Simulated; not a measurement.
**ZnSe, response to strain**

Consider ZnSe in the zinc blende structure (space group F-43m, No. 216; a = 5.633 Å). Axes: x, y, z lie along the cube axes.

Strains are applied to the cell and any free atomic positions relax; under biaxial strain the out-of-plane vector relaxes too.

Method: PBEsol, no SOC.

Notes on the quantities. pressure: mean of the normal stresses, compression positive; energy relative to the base: free energy F.

```csv
case,pressure,electron mass,out-of-plane strain,energy relative to the base
base,0.0 kbar,0.091 mₑ (at Γ),–,0 meV/atom
"biaxial strain −3.00 %, plane normal [001], relaxed out of plane",17.4 kbar,"0.10 mₑ out of plane, 0.093 mₑ in plane (at Γ)",+3.51 %,+11 meV/atom
"biaxial strain −2.00 %, plane normal [001], relaxed out of plane",11.3 kbar,–,+2.35 %,+4.6 meV/atom
"biaxial strain −1.50 %, plane normal [001], relaxed out of plane",8.3 kbar,0.093 mₑ (at Γ),+1.77 %,+2.6 meV/atom
"biaxial strain −1.00 %, plane normal [001], relaxed out of plane",5.5 kbar,0.093 mₑ (at Γ),+1.19 %,+1.1 meV/atom
"biaxial strain −0.50 %, plane normal [001], relaxed out of plane",2.7 kbar,0.092 mₑ (at Γ),+0.60 %,+0.3 meV/atom
"biaxial strain +1.50 %, plane normal [001], relaxed out of plane",-7.5 kbar,–,-1.81 %,+2.4 meV/atom
"biaxial strain +2.00 %, plane normal [001], relaxed out of plane",-9.8 kbar,"0.085 mₑ out of plane, 0.090 mₑ in plane (at Γ)",-2.43 %,+4.2 meV/atom
"biaxial strain +2.50 %, plane normal [001], relaxed out of plane",-12.1 kbar,"0.083 mₑ out of plane, 0.089 mₑ in plane (at Γ)",-3.05 %,+6.5 meV/atom
"biaxial strain +3.00 %, plane normal [001], relaxed out of plane",-14.4 kbar,"0.081 mₑ out of plane, 0.088 mₑ in plane (at Γ)",-3.67 %,+9.2 meV/atom
```

The levels and masses belong to the bands next to the band gap. Masses are band curvatures over ±0.01 Å⁻¹ around the edge. No phonon test of stability was made.
